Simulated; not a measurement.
Mo3Ir: uniaxial stress, 0.5 GPa compression along z

The reference is Mo₃Ir in the A15 (Cr3Si type) structure (space group Pm-3n, No. 223; a = 4.9401 Å; a cell from a computed database, its experimental status unchecked). Axes: x, y, z lie along the cube axes.

Now apply this change: uniaxial stress, 0.5 GPa compression along z; all other stress components relax to zero.

Method: PBEsol (PAW, no spin-orbit coupling). Γ-centred 10×10×10 mesh, Fermi–Dirac width 0.05 eV.

- Volume per atom = 15.06 Å³ (base 15.07 Å³)
- Space group = P4_2/mmc (No. 131) (base Pm-3n (No. 223))
- Shortest interatomic distance = c/2, between Mo neighbours in the chains along z, which the load shortens slightly (base 2.470 Å)
- Energy relative to the base (free energy F) = 0.0 meV/atom
- Band gap = zero (base zero)
- Strain response (xx, yy, zz) = (+0.03, +0.03, −0.11) % (rough)

Final structure:

```yaml
crystal:
  lattice:
    - [4.94150, 0.00000, 0.00000]
    - [0.00000, 4.94150, 0.00000]
    - [0.00000, 0.00000, 4.93464]
  atoms:
    - { symbol: Mo, position: [0.50000, 0.24996, 0.00000] }
    - { symbol: Mo, position: [0.50000, 0.75004, 0.00000] }
    - { symbol: Mo, position: [0.25004, 0.00000, 0.50000] }
    - { symbol: Mo, position: [0.74996, 0.00000, 0.50000] }
    - { symbol: Mo, position: [0.00000, 0.50000, 0.25000] }
    - { symbol: Mo, position: [0.00000, 0.50000, 0.75000] }
    - { symbol: Ir, position: [0.50000, 0.50000, 0.50000] }
    - { symbol: Ir, position: [0.00000, 0.00000, 0.00000] }
```

Cost of the whole job for the changed cell (relaxation, final SCF and bands): about 2.9 core-minutes (a rough figure).

Without a gap, meshes like the base's 10×10×10 leave anisotropic stresses uncertain by several tenths of a GPa, and small strain energies with them. Stability under load was not tested beyond the relaxation. The final runs are not spin-polarised.
